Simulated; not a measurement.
Consider KFe$_{2}$Se$_{2}$ (space group I4/mmm, No. 139; a = 3.6763 Å, c = 14.6435 Å; ferromagnetic; a cell from a computed database, its experimental status unchecked). Axes: x, y, z lie along a, b, c of the conventional cell.

Computed with PBEsol, without spin-orbit coupling.

Strains are applied to the cell and any free atomic positions relax; under biaxial strain the out-of-plane vector relaxes too; under stress the whole cell relaxes.

One change was made to it. Results:

| quantity | base | after |
|---|---|---|
| energy relative to the base (free energy F) | 0 meV/atom | +0.1 meV/atom |
| magnetic state | ferromagnetic | ferromagnetic |
| largest site moment | 2.70 μB | 2.69 μB |

Task: What was done to the base?
A. biaxial strain −4.26 %, plane normal [001], relaxed out of plane
B. isotropic strain −0.18 %
C. uniaxial stress, 8 GPa compression along x

Result: B, isotropic strain −0.18 %. For comparison, the energy relative to the base in the other runs: uniaxial stress, 8 GPa compression along x gives +71 meV/atom; biaxial strain −4.26 %, plane normal [001], relaxed out of plane gives +27 meV/atom.

The magnetic state is the one reached from the starting moments; the real material's order can differ, and small cells can't hold many antiferromagnetic ones. Without a gap, meshes like the base's 16×16×16 leave anisotropic stresses uncertain by several tenths of a GPa, and small strain energies with them. Beyond what the load breaks, stability against distortions was not tested.
